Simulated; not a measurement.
The reference is Bi₂Te₃ in the Bi2Te3 type structure (space group R-3m, No. 166; a = 4.3871 Å, c = 30.2858 Å (hexagonal axes)).

The other end (x = 1) is Sb₂Te₃ (space group R-3m, No. 166): 31.49 Å³/atom, gap 0.09 eV.

Level of theory: PBE-D3(BJ) (PAW; 420 eV plane waves; no spin-orbit coupling).

Before the change:

```
Property                               Value
---------------------  ---------------------
Gap character                    direct at Γ
Volume per atom                     33.65 Å³
Valence-band top at Γ  0.00, -0.90, -0.90 eV
```

The change: Sb replaces 50.0 % of the Bi, ordered in a cell of 10 atoms (starting symmetry C2/m) and fully relaxed.

Starting cell:

```xyz
10
Lattice="-4.3395 0.0000 0.0000 0.0000 -7.5162 0.0000 2.1697 1.2527 9.9857" Properties=species:S:1:pos:R:3 pbc="T T T"
Bi    -2.1697    -1.2527     2.0015
Sb     0.0000    -5.0108     2.0015
Sb    -2.1697    -1.2527     7.9842
Bi     0.0000    -5.0108     7.9842
Te     0.0000     0.0000     0.0000
Te    -2.1697    -3.7581     0.0000
Te     0.0000     0.0000     6.2714
Te    -2.1697    -3.7581     6.2714
Te     0.0000    -2.5054     3.7143
Te    -2.1697    -6.2635     3.7143
```

Predict the new gap character.

The gap character (in this cell's own zone, which can be folded) remains direct at Γ.

How does this affect the volume per atom?

The volume per atom falls by 1.036 Å³, from 33.65 Å³ to 32.62 Å³.

What happens to the valence-band top at Γ?

The valence-band top at Γ (three highest levels, from the VBM) goes from 0.00, -0.90, -0.90 eV to 0.00, -0.62, -1.09 eV. The doubled cell folds other k-points of the Bi₂Te₃ zone onto Γ, so the lower levels need not come from the original pair at -0.90 eV, and their spacing is not simply a splitting of that pair.

These are small ordered cells, not random alloys; other orderings at the same x differ. Spin-orbit coupling, missing from these runs, inverts the bands at Γ in Bi₂Te₃ and moves its band edges away from Γ, so the direct gap at Γ is a result of the scalar-relativistic level, not of the real material. Stability against distortions was not tested. Bi₂Te₃ and Sb₂Te₃ are narrow-gap semiconductors in reality too, but the sizes of their gaps at this level are not reliable. k-point labels follow each cell's own Brillouin zone.
